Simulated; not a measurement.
**Step by step: formation energy of the neutral V_H in MgH2 (rutile, P4₂/mnm)**

This concerns the formation energy of the neutral V_H in MgH2 (rutile, P4₂/mnm). Reaction: 24 MgH2 (rutile) → cell A + 1/2 H2 (gas).

A: a supercell of 72 sites of MgH2 (rutile, P4₂/mnm) with one empty H site amid 3 Mg; an odd number of electrons; spin state with PBE: net moment 1.0 μB a cell.

The program with PAW potentials; structures come from PBE relaxations, nuclei static, no net charge. The program runs with its default PAW set. Other levels take these structures. The lattices are those relaxed with PBE, so at other levels the solids can be strained, which adds to the spread. Larger cells are relaxed from a start prepared with the learned potential CHGNet, on a coarser mesh till forces fall under 0.03 eV/Å, which some starts already meet. A dispersion term (D3(BJ), or D4 for r2SCAN) was computed beside these levels and is taken off wherever the name lacks it. Spin states are those reached from the starting moments, not proven ground states. Mesh and cell size may move defect energies by 0.1 eV or more. The value holds for the reservoirs listed; other chemical potentials shift it. Cell A has symmetry Amm2 and got no random move, so less symmetric positions, which may lie lower, weren't tried.

Total energies of the cells in eV, at zero smearing width. They compare only within one column; the weights balance every element.

```json
[
 {"cell": "A: MgH2:V_H", "atoms": "71", "weight": "+1", "r2SCAN": "-47000.80186", "LDA": "-46385.85337"},
 {"cell": "MgH2 (rutile)", "atoms": "72", "weight": "−1", "r2SCAN": "-47018.19988", "LDA": "-46402.90285"},
 {"cell": "H2 (gas)", "atoms": "2", "weight": "+1/2", "r2SCAN": "-31.88989", "LDA": "-30.95270"}
]
```

r2SCAN: (-47000.80186) − (-47018.19988) + 1/2 × (-31.88989) = 1.453 eV.

LDA: (-46385.85337) − (-46402.90285) + 1/2 × (-30.95270) = 1.573 eV.

What follows from the r2SCAN value: The value above is the H-rich limit, with H2 (gas) as reservoir. The host forms with -0.27 eV/atom at this level, so before it gives way to its other element Δμ(H) can go down to -0.27 × 3/2 = -0.41 eV (other compounds may narrow the range). The defect releases 1 H, so the H-poor limit is 1.45 + 1 × (-0.41) = 1.04 eV.
